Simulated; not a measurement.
**YSiNO2 (model structure, P4/mmm, No. 123, 5 atoms in the cell)**

Calculation: dielectric-dependent PBEsol hybrid (PAW).

Settings: plane-wave cutoff 460 eV, 6×6×6 k mesh, Fermi–Dirac smearing 0.01 eV, exact-exchange fraction 0.173 as found, scalar-relativistic PAW data made under PBE.

Cell (relaxed with PBEsol):

```cif
data_NO2SiY
_chemical_formula_sum 'Y1 Si1 N1 O2'
_space_group_name_H-M_alt 'P4/mmm'
_space_group_IT_number 123
_space_group_name_Hall '-P 4 2'
_cell_length_a 3.57492
_cell_length_b 3.57492
_cell_length_c 3.68497
_cell_angle_alpha 90.000
_cell_angle_beta 90.000
_cell_angle_gamma 90.000
loop_
_atom_site_label
_atom_site_type_symbol
_atom_site_symmetry_multiplicity
_atom_site_Wyckoff_symbol
_atom_site_fract_x
_atom_site_fract_y
_atom_site_fract_z
_atom_site_occupancy
Y1 Y 1 b 0.00000 0.00000 0.50000 1
Si1 Si 1 c 0.50000 0.50000 0.00000 1
N1 N 1 d 0.50000 0.50000 0.50000 1
O1 O 2 f 0.00000 0.50000 0.00000 1
```

For YSiNO2 (model structure, P4/mmm, No. 123, 5 atoms in the cell), the band gap is 2.88 eV (on the SCF k mesh) and the smallest direct gap on the k points sampled comes out as 3.42 eV.

Note: the relaxation could raise the start's symmetry but not lower it, so the cell can be a saddle point; cell and atoms aren't relaxed at this level (pressure -4.0 GPa).

Spin–orbit coupling is not included.

The computed numbers hold no vibrational or temperature effects.

Computing time: roughly 2.7 core-minutes.

A model structure was made by putting elements into a prototype or built by hand; it is no filed structure, need not be a known phase, and can be a saddle point held by its symmetry.

The program is a first-principles code.
